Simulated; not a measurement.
A periodic model of liquid or glassy (it is in mid-quench) In7Ga9Zn12O35: The frame is taken from the quench, at a set temperature of 1667 K (mean kinetic temperature of the ramp that ends there 1890 K), run with the CHGNet potential and a short-range wall. O atoms were pushed apart under 1.9 Å during the dynamics, to hinder bonds among them. The volume is set by the preparation, not predicted. It is a model cell: composition and starting density were chosen by hand, and all elements were melted together. Formal charges leave 2 electrons over. The stretch lasted under a few ps.

```xyz
63
Lattice="9.2346 0.0000 0.0000 0.0000 9.2346 0.0000 0.0000 0.0000 9.2346" Properties=species:S:1:pos:R:3 pbc="T T T"
In     6.6933     3.0735     1.6164
In     4.4866     1.3912     3.0835
In     0.3807     7.0088     5.0062
In     4.1574     4.9332     4.3210
In     5.5091     5.0994     7.7116
In     5.0534     8.3856     0.6719
In     8.8403     8.5782     1.7858
Ga     1.1151     2.2306     1.8740
Ga     4.0595     8.4079     6.3999
Ga     5.6953     7.6612     4.3150
Ga     7.8431     3.2993     6.7331
Ga     5.4609     1.4430     8.2594
Ga     7.2582     8.8934     6.6104
Ga     3.3697     2.3046     6.3924
Ga     2.7919     7.8285     2.6265
Ga     6.9928     6.2719     1.7321
Zn     0.1633     5.1316     0.9076
Zn     1.4352     1.2212     4.8336
Zn     2.3962     0.3086     8.9142
Zn     1.7297     4.1726     3.3340
Zn     7.4087     4.5983     4.2677
Zn     0.3309     1.5618     7.6644
Zn     3.9150     5.6123     1.1326
Zn     0.2308     7.4180     8.1640
Zn     2.6641     6.6928     7.9975
Zn     8.0134     1.2075     4.1021
Zn     3.4408     2.8302     0.3368
Zn     1.2365     4.0884     6.7152
O      0.8857     5.8090     6.9767
O      6.0582     5.8577     3.7939
O      5.6484     6.2724     0.4832
O      6.1842     3.3925     8.5854
O      7.9526     4.6673     2.0106
O      4.7043     3.5869     1.5180
O      0.6022     5.2776     4.2893
O      4.4335     6.6733     5.7797
O      8.6277     6.6460     1.0963
O      8.4605     3.0269     4.9771
O      3.3279     5.0911     8.6278
O      8.8553     3.5320     8.2876
O      2.3187     2.4831     3.4843
O      6.2088     2.5441     3.5622
O      1.1301     7.9650     3.3051
O      6.4528     9.2051     4.9616
O      5.6167     1.1010     0.7385
O      2.8852     5.9204     2.8459
O      1.7521     2.2926     6.7481
O      7.7492     7.1520     7.0365
O      0.5511     9.1994     8.8976
O      7.2514     1.4818     7.2971
O      1.5072     3.8903     1.4151
O      4.1538     4.1607     6.3340
O      2.4566     8.3584     7.0518
O      8.7347     1.6718     2.2715
O      4.4593     8.6074     2.7662
O      6.6371     4.7084     6.0335
O      3.5689     1.4635     8.0048
O      3.3565     0.8279     4.9645
O      2.6075     1.0377     1.6307
O      6.8283     8.0221     2.4219
O      0.0722     0.2274     5.3374
O      2.9362     7.8174     0.4085
O      5.4000     8.7551     7.5121
```

Level of theory: PBE, scalar-relativistic without spin-orbit coupling (plane waves to 420 eV, PAW). Sampling: the zone centre alone; Fermi-Dirac width 0.1 eV; no spin polarisation.

**Question.** What static pressure (without the ions' kinetic part) does the frame have on this sampling and cutoff?

**Answer.** 8.22 GPa

**Question.** Give the DFT forces beside those of the CHGNet potential, and the mean absolute difference of the components.

**Answer.** 
```tsv
atom	Fx	Fy	Fz	Fx CHGNet	Fy CHGNet	Fz CHGNet
In1	0.47	-0.64	-1.89	0.18	-0.48	-1.76
In2	-0.93	2.48	0.64	-1.04	2.48	0.50
In3	-0.34	2.31	3.04	-0.49	1.98	2.81
In4	1.23	0.23	1.25	1.20	0.10	1.48
In5	-0.54	0.72	-0.24	-0.85	0.55	-0.45
In6	0.69	-1.45	-0.21	0.67	-1.11	-0.18
In7	0.61	1.72	0.27	0.29	1.11	0.16
Ga8	1.82	-2.00	0.51	2.20	-1.53	0.48
Ga9	-0.37	0.44	-2.40	-0.51	0.12	-2.20
Ga10	0.52	-0.78	-1.29	0.60	-0.72	-0.96
Ga11	-2.23	0.97	0.12	-2.17	1.07	0.35
Ga12	2.79	2.12	-2.33	2.53	2.05	-2.38
Ga13	0.16	0.11	0.51	0.13	-0.40	0.62
Ga14	5.86	1.21	-2.94	5.09	1.46	-2.94
Ga15	-0.88	-0.33	-1.19	-0.67	-0.19	-0.96
Ga16	-1.42	-0.91	1.76	-0.96	-0.70	1.73
Zn17	2.83	-3.85	-1.63	2.67	-4.28	-1.72
Zn18	1.47	0.97	-1.11	1.80	1.21	-1.16
Zn19	-0.07	-0.87	0.61	0.03	-0.74	0.70
Zn20	-0.82	2.67	0.94	-0.86	2.19	0.80
Zn21	1.65	-1.21	0.11	1.62	-1.08	0.05
Zn22	-2.12	-0.76	1.57	-2.14	-0.55	1.52
Zn23	-0.46	-1.54	0.74	-0.55	-1.68	0.67
Zn24	-1.43	-0.83	-1.15	-1.33	-0.63	-1.10
Zn25	-0.77	-0.93	-0.89	-0.66	-0.68	-0.97
Zn26	-1.01	1.28	0.82	-1.09	1.05	0.81
Zn27	-0.15	1.07	0.37	-0.10	0.94	0.33
Zn28	-0.59	0.37	0.36	-0.47	0.05	0.29
O29	0.51	3.07	0.52	0.56	3.24	0.71
O30	-0.90	1.18	-1.78	-0.83	1.06	-1.65
O31	-0.12	0.84	-0.65	0.11	0.75	-0.45
O32	-0.37	-1.54	0.26	-0.58	-1.45	0.26
O33	-2.31	-1.57	1.70	-2.24	-1.58	1.66
O34	-2.01	0.82	1.24	-1.82	0.80	1.12
O35	-0.56	-2.20	-0.53	-0.69	-1.94	-0.66
O36	0.57	1.58	-1.36	0.70	1.69	-1.42
O37	1.41	4.86	-2.49	0.93	5.48	-2.17
O38	0.51	-0.61	0.46	0.46	-0.71	0.71
O39	0.72	-0.86	0.02	0.73	-0.94	0.08
O40	1.54	-0.67	-0.73	1.65	-0.82	-1.11
O41	-0.20	-0.67	1.47	-0.39	-0.48	1.48
O42	-0.55	-1.10	0.25	-0.46	-1.04	0.19
O43	-0.53	1.39	-1.22	-0.49	1.29	-1.37
O44	-0.20	-0.56	-0.42	-0.11	-0.39	-0.34
O45	0.58	-0.59	2.26	0.51	-0.45	2.23
O46	1.64	0.19	-0.26	1.65	0.32	-0.47
O47	-5.06	1.12	-0.67	-3.96	0.88	-0.55
O48	1.06	1.80	-0.22	1.10	1.99	-0.30
O49	-2.07	0.02	0.54	-2.30	0.08	0.36
O50	0.08	-1.65	-0.23	0.23	-1.76	-0.47
O51	0.34	1.09	-2.02	0.25	1.01	-1.69
O52	-2.35	-3.11	-1.90	-2.21	-3.01	-1.52
O53	-2.11	-0.27	0.65	-1.95	-0.19	0.61
O54	-1.78	-1.85	-0.35	-1.68	-1.70	-0.15
O55	-0.32	-1.88	1.29	-0.46	-2.00	0.92
O56	1.46	-1.01	1.41	1.48	-1.10	1.11
O57	2.28	1.21	1.37	2.11	1.15	1.33
O58	2.20	-0.26	1.86	2.01	-0.50	2.00
O59	-0.22	0.19	-1.78	0.01	-0.08	-1.96
O60	0.81	0.30	-0.32	0.64	0.36	-0.31
O61	-2.44	-2.10	0.98	-2.67	-1.88	1.11
O62	1.13	-0.68	2.37	1.25	-0.77	2.47
O63	1.31	0.93	1.93	1.32	1.12	1.72
```
(forces in eV/Å)
Mean absolute difference 0.162 eV/Å against an r.m.s. DFT component of 1.50 eV/Å.
